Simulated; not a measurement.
**Effect of biaxial strain +2.00 %, plane normal [001], relaxed out of plane on BN**

Consider BN in the zinc blende structure (space group F-43m, No. 216; a = 3.606 Å). Axes: x, y, z lie along the cube axes.

Now apply this change: tensile biaxial strain of 2.00 % in the plane normal to [001], as in epitaxy on a mismatched substrate; the out-of-plane cell vector and the atoms relax.

Calculations: PBEsol, without spin-orbit coupling. Γ-centred 16×16×16 mesh, Fermi–Dirac width 0.05 eV.

| quantity | base | changed | shift |
|---|---|---|---|
| volume per atom | 5.86 Å³ | 6.04 Å³ | +0.18 Å³ |
| shortest interatomic distance | 2.950 bohr | 2.981 bohr | +0.0305 bohr |
| energy relative to the base (free energy F) | 0 meV/atom | +12 meV/atom | +12 meV/atom |
| pressure (mean of the normal stresses, compression positive) | 0.00 GPa | -11.05 GPa | -11.05 GPa |
| band gap | 4.30 eV | 3.77 eV | -0.53 eV |
| gap character | – | indirect, Γ → M | – |
| electron mass | 0.89 mₑ along k, 0.29 mₑ across (at X) | 0.85 mₑ along k, 0.30 mₑ across (at X) | – |
| hole mass | – | 0.51 mₑ (at Γ) | – |
| valence-band top at Γ (three highest levels, from the VBM) | 0.00, 0.00, 0.00 eV | 0.00, -0.27, -0.27 eV | – |
| valley order (the lowest conduction-band minima on the path, energy above the VBM, named in the base's zone) | X along ⟨100⟩ 4.30 eV | X along [001] 3.77 eV; X along [100] 4.25 eV | – |
| out-of-plane strain | – | -0.93 % | – |
| ratio −ε⊥/ε∥ | – | 0.46 | – |

Final structure (turned so that z lies along the plane normal):

```
CELL_PARAMETERS angstrom
      2.60059     0.00000     0.00000
      0.00000     2.60059     0.00000
      1.30030    -1.30030     1.78610
ATOMIC_POSITIONS crystal
  B  0.00000 0.00000 0.00000
  N  0.75000 0.75000 0.50000
```

Effective masses come from finite differences of ±0.01 Å⁻¹. Along k means along the line from Γ to the band edge. No phonon test of stability was made. k-point labels follow each cell's own Brillouin zone.
